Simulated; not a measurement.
Electronic density of states of amorphous selenium (Se$_{96}$), density 4.75 g/cm³, on a 2×2×2 Γ-centred mesh with a Gaussian width of 0.1 eV; energies count from the Fermi level, whose place inside the gap is arbitrary. Cell and mesh are small, so fine structure isn't converged. Level of theory: PBE-D3(BJ), scalar-relativistic without spin-orbit coupling, PAW (unnamed code default set, large-core Se) (plane waves to 420 eV). Sampling: a 2×2×2 Γ-centred mesh; Fermi-Dirac width 0.05 eV; no spin polarisation. So small a spacing is near the smearing width and the bands' dispersion over the mesh, so it is a value of this cell and mesh.

It comes from a melt-quench run on a machine-learned potential (CHGNet), relaxed afterwards by DFT. The hot cell started wider than the set density and was brought back towards it in steps. It is the lowest in DFT energy of 4 quenches. It is a model cell: composition and starting density were chosen by hand, and all elements were melted together. The geometry includes D3(BJ) dispersion. Its density started from a set value of 4.36 and ended at 4.75 g/cm³. The quench (nominally 18 K/ps over its main leg) was far faster than any real one, so the model tends to hold more defects than a real film. One small periodic cell is one sample of the glass; other quenches scatter about these values. Volume and shape were free in the relaxation. On a 2×2×2 Γ-centred mesh force components of up to 0.30 eV/Å stay, since the relaxation ran on the zone centre alone.

```csv
E - EF (eV),states/(eV atom)
-12.00,0.38
-11.90,0.38
-11.80,0.33
-11.70,0.27
-11.60,0.32
-11.50,0.37
-11.40,0.35
-11.30,0.38
-11.20,0.37
-11.10,0.35
-11.00,0.40
-10.90,0.45
-10.80,0.41
-10.70,0.39
-10.60,0.38
-10.50,0.35
-10.40,0.26
-10.30,0.07
-10.20,0.01
-10.10,0.00
-10.00,0.00
-9.90,0.00
-9.80,0.00
-9.70,0.00
-9.60,0.00
-9.50,0.00
-9.40,0.00
-9.30,0.00
-9.20,0.00
-9.10,0.00
-9.00,0.00
-8.90,0.00
-8.80,0.00
-8.70,0.00
-8.60,0.00
-8.50,0.00
-8.40,0.00
-8.30,0.00
-8.20,0.00
-8.10,0.00
-8.00,0.00
-7.90,0.00
-7.80,0.00
-7.70,0.00
-7.60,0.00
-7.50,0.00
-7.40,0.00
-7.30,0.00
-7.20,0.00
-7.10,0.00
-7.00,0.00
-6.90,0.00
-6.80,0.00
-6.70,0.00
-6.60,0.01
-6.50,0.05
-6.40,0.07
-6.30,0.11
-6.20,0.22
-6.10,0.42
-6.00,0.57
-5.90,0.67
-5.80,0.71
-5.70,0.73
-5.60,0.75
-5.50,0.73
-5.40,0.68
-5.30,0.71
-5.20,0.73
-5.10,0.70
-5.00,0.70
-4.90,0.70
-4.80,0.73
-4.70,0.73
-4.60,0.70
-4.50,0.69
-4.40,0.70
-4.30,0.71
-4.20,0.74
-4.10,0.75
-4.00,0.69
-3.90,0.66
-3.80,0.67
-3.70,0.62
-3.60,0.57
-3.50,0.56
-3.40,0.53
-3.30,0.43
-3.20,0.33
-3.10,0.36
-3.00,0.44
-2.90,0.55
-2.80,0.60
-2.70,0.62
-2.60,0.62
-2.50,0.68
-2.40,0.71
-2.30,0.69
-2.20,0.71
-2.10,0.74
-2.00,0.79
-1.90,0.81
-1.80,0.82
-1.70,0.83
-1.60,0.82
-1.50,0.84
-1.40,0.85
-1.30,0.81
-1.20,0.78
-1.10,0.79
-1.00,0.79
-0.90,0.73
-0.80,0.66
-0.70,0.58
-0.60,0.56
-0.50,0.53
-0.40,0.44
-0.30,0.33
-0.20,0.25
-0.10,0.14
0.00,0.06
0.10,0.07
0.20,0.11
0.30,0.16
0.40,0.19
0.50,0.22
0.60,0.27
0.70,0.37
0.80,0.48
0.90,0.57
1.00,0.60
1.10,0.60
1.20,0.61
1.30,0.68
1.40,0.77
1.50,0.83
1.60,0.82
```

The gap on this mesh is 0.18 eV; the broadening fills part of it in the curve. Real amorphous selenium is a semiconductor with a far wider gap: PBE underestimates gaps, and this fast-quenched model is denser than the real glass and may hold defect states that narrow the gap further.
